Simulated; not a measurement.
Start of a relaxation of (Sn)7/(CdTe)7 zinc blende (110) superlattice on Sn -2.0% (the substrate's cell is 0.1 % off cubic on its mesh, so the two in-plane strains differ):

```yaml
crystal:
  lattice:
    - [4.61618, 0.00000, 0.00000]
    - [0.00000, 6.51897, 0.00000]
    - [0.00000, 0.00000, 33.30793]
  atoms:
    - { symbol: Sn, position: [0.00000, 0.00000, 0.00000] }
    - { symbol: Sn, position: [0.50000, 0.25000, 0.00000] }
    - { symbol: Sn, position: [0.50000, 0.50000, 0.07170] }
    - { symbol: Sn, position: [0.00000, 0.75000, 0.07170] }
    - { symbol: Sn, position: [0.00000, 0.00000, 0.14340] }
    - { symbol: Sn, position: [0.50000, 0.25000, 0.14340] }
    - { symbol: Sn, position: [0.50000, 0.50000, 0.21510] }
    - { symbol: Sn, position: [0.00000, 0.75000, 0.21510] }
    - { symbol: Sn, position: [0.00000, 0.00000, 0.28680] }
    - { symbol: Sn, position: [0.50000, 0.25000, 0.28680] }
    - { symbol: Sn, position: [0.50000, 0.50000, 0.35850] }
    - { symbol: Sn, position: [0.00000, 0.75000, 0.35850] }
    - { symbol: Sn, position: [0.00000, 0.00000, 0.43020] }
    - { symbol: Sn, position: [0.50000, 0.25000, 0.43020] }
    - { symbol: Cd, position: [0.50000, 0.50000, 0.50163] }
    - { symbol: Te, position: [0.00000, 0.75000, 0.50163] }
    - { symbol: Cd, position: [0.00000, 0.00000, 0.57278] }
    - { symbol: Te, position: [0.50000, 0.25000, 0.57278] }
    - { symbol: Cd, position: [0.50000, 0.50000, 0.64394] }
    - { symbol: Te, position: [0.00000, 0.75000, 0.64394] }
    - { symbol: Cd, position: [0.00000, 0.00000, 0.71510] }
    - { symbol: Te, position: [0.50000, 0.25000, 0.71510] }
    - { symbol: Cd, position: [0.50000, 0.50000, 0.78626] }
    - { symbol: Te, position: [0.00000, 0.75000, 0.78626] }
    - { symbol: Cd, position: [0.00000, 0.00000, 0.85741] }
    - { symbol: Te, position: [0.50000, 0.25000, 0.85741] }
    - { symbol: Cd, position: [0.50000, 0.50000, 0.92857] }
    - { symbol: Te, position: [0.00000, 0.75000, 0.92857] }
```

Method: PBE (plane waves to 420 eV, PAW). Spin–orbit coupling is left out. Its k-point mesh 7×5×1, Fermi–Dirac width 0.01 eV.

Held fixed: cell quantities a, b, angles; free forces relaxed under 0.02 eV/Å.

Problem. What does it relax into, and how much energy is released?

Solution. The energy falls by 0.304 eV, and the end has space group Pmm2, which the start had and the run cannot lower.

```yaml
crystal:
  lattice:
    - [4.61618, 0.00000, 0.00000]
    - [0.00000, 6.51897, 0.00000]
    - [0.00000, 0.00000, 33.34709]
  atoms:
    - { symbol: Sn, position: [0.00000, 0.99242, 0.00446] }
    - { symbol: Sn, position: [0.50000, 0.24502, 0.99762] }
    - { symbol: Sn, position: [0.50000, 0.46239, 0.07195] }
    - { symbol: Sn, position: [0.00000, 0.71840, 0.07228] }
    - { symbol: Sn, position: [0.00000, 0.96745, 0.14341] }
    - { symbol: Sn, position: [0.50000, 0.22338, 0.14382] }
    - { symbol: Sn, position: [0.50000, 0.46753, 0.21510] }
    - { symbol: Sn, position: [0.00000, 0.72359, 0.21510] }
    - { symbol: Sn, position: [0.00000, 0.96745, 0.28679] }
    - { symbol: Sn, position: [0.50000, 0.22338, 0.28638] }
    - { symbol: Sn, position: [0.50000, 0.46239, 0.35825] }
    - { symbol: Sn, position: [0.00000, 0.71840, 0.35792] }
    - { symbol: Sn, position: [0.00000, 0.99242, 0.42574] }
    - { symbol: Sn, position: [0.50000, 0.24502, 0.43258] }
    - { symbol: Cd, position: [0.50000, 0.50694, 0.49872] }
    - { symbol: Te, position: [0.00000, 0.77216, 0.50166] }
    - { symbol: Cd, position: [0.00000, 0.02904, 0.57282] }
    - { symbol: Te, position: [0.50000, 0.28261, 0.57297] }
    - { symbol: Cd, position: [0.50000, 0.52409, 0.64432] }
    - { symbol: Te, position: [0.00000, 0.77985, 0.64356] }
    - { symbol: Cd, position: [0.00000, 0.02283, 0.71510] }
    - { symbol: Te, position: [0.50000, 0.27853, 0.71510] }
    - { symbol: Cd, position: [0.50000, 0.52409, 0.78587] }
    - { symbol: Te, position: [0.00000, 0.77985, 0.78664] }
    - { symbol: Cd, position: [0.00000, 0.02904, 0.85738] }
    - { symbol: Te, position: [0.50000, 0.28261, 0.85723] }
    - { symbol: Cd, position: [0.50000, 0.50694, 0.93148] }
    - { symbol: Te, position: [0.00000, 0.77216, 0.92854] }
```
